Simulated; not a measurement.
Take Al in the fcc (Cu type) structure (space group Fm-3m, No. 225; a = 4.040 Å) as the base. Axes: x, y, z lie along the cube axes.

Computed with PBE (plane waves to 420 eV, PAW, no spin-orbit coupling).

Base values:

| Quantity | Result |
|---|---|
| Pressure | 0.0 GPa |
| Shortest interatomic distance | 2.857 Å |

The change: strain tensor (xx, yy, zz, yz, xz, xy) = (−1.95, −1.66, −0.73, −0.29, −1.01, +0.20) %, atoms relaxed at fixed cell.

### Question
How does this affect the pressure?

### Answer
The pressure (mean of the normal stresses, compression positive) goes from zero to 3.8 GPa.

### Question
How does this affect the energy relative to the base?

### Answer
The energy increases by 8.9 meV/atom.

### Question
Predict the new shortest interatomic distance.

### Answer
The shortest interatomic distance falls by 0.067 Å (2.857 Å → 2.790 Å).

Without a gap, meshes like the base's 20×20×20 leave anisotropic stresses uncertain by several tenths of a GPa, and small strain energies with them. Whether these cells are dynamically stable was not tested.

The program is a first-principles code.
